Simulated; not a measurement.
# SnSe2: uniaxial strain ε_zz = −1.00 %

Take SnSe2 in the CdI2 type structure (space group P-3m1, No. 164; a = 3.840 Å, c = 6.007 Å; layered, stacked along the Cartesian z axis) as the base. Axes: x lies along a and z along c of the hexagonal cell.

One thing is altered: the cell is compressed by 1.00 % along z with no lateral relaxation, atoms relaxed at fixed cell.

Computed with plane-wave PAW DFT at the PBE-D3(BJ) level (unnamed code 420 eV), no spin-orbit coupling. k-mesh 10×10×6 (Γ-centred); smearing 0.05 eV (Fermi–Dirac).

The volume per atom shrinks by 0.26 Å³ to 25.31 Å³ and the shortest interatomic distance stays essentially unchanged (5.160 bohr before, 5.157 bohr after). The energy is nearly the same and the band gap shrinks by 0.07 eV to 0.29 eV. The gap character remains indirect, K–Γ (79 % along) → k = (0, 0.400, 1/3) in the run's primitive reciprocal basis and the smallest direct gap shrinks by 0.06 eV (0.82 eV → 0.76 eV). The electron mass is 0.18 mₑ along x, 0.64 mₑ along y, 0.21 mₑ along z (off the special points) and the stress (xx, yy, zz, yz, xz, xy; compression positive) amounts to (0.19, 0.19, 0.33, 0.00, 0.00, 0.00) GPa.

Final structure:

```
SnSe2
1.0
    3.84018     0.00000     0.00000
   -1.92009     3.32569     0.00000
    0.00000     0.00000     5.94649
Sn Se
1 2
Direct
  0.00000   0.00000   0.00000
  0.33333   0.66667   0.26764
  0.66667   0.33333   0.73236
```

Effective masses come from finite differences of ±0.01 Å⁻¹. No phonon test of stability was made. The zero or small gap of SnSe2 under uniaxial strain ε_zz = −1.00 % can change with the level of theory.
